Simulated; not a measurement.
## Step by step: formation energy of Ta4C3 (R-3m) from the elements

We look at the formation energy of Ta4C3 (R-3m) from the elements. Reaction: 3 C (graphite) + 4 Ta (bcc) → Ta4C3 (R-3m). Negative: the products are lower in energy. The value is per atom of the solid.

Ta4C3 (R-3m), 7 atoms in the cell; this is a structure built by hand that this text hasn't matched to a measured one. Conventional cell: a = b = 3.122 Å, c = 30.172 Å, α = β = 90.00°, γ = 120.00°.

Setting: static, neutral cells (PAW) whose structures rest at the PBE+D3(BJ) level. The program runs with its PAW set soft_1. Other levels take these structures. The lattices are those relaxed with PBE+D3(BJ), so at other levels the solids can be strained, which adds to the spread. The runs are scalar-relativistic, without spin-orbit coupling.

Total energies of the cells in eV, at zero smearing width. They compare only within one column; the weights balance every element.

```json
[
 {"cell": "Ta4C3 (R-3m)", "atoms": "7", "weight": "+4/3", "r2SCAN+D4": "-40541.40150", "LDA": "-39467.27432"},
 {"cell": "C (graphite)", "atoms": "4", "weight": "−1", "r2SCAN+D4": "-1006.95900", "LDA": "-971.92984"},
 {"cell": "Ta (bcc)", "atoms": "1", "weight": "−16/3", "r2SCAN+D4": "-9945.26929", "LDA": "-9683.35082"}
]
```

r2SCAN+D4: 4/3 × (-40541.40150) − (-1006.95900) − 16/3 × (-9945.26929) = -6.807 eV; dividing by 9.3333 atoms gives -0.73 eV/atom.

LDA: 4/3 × (-39467.27432) − (-971.92984) − 16/3 × (-9683.35082) = -6.565 eV; dividing by 9.3333 atoms gives -0.70 eV/atom.

What follows from the r2SCAN+D4 value: A formula unit of Ta4C3 has 7 atoms, so it forms with -0.7293 × 7 = -5.105 eV, or -492.6 kJ/mol at 96.485 kJ/mol per eV.
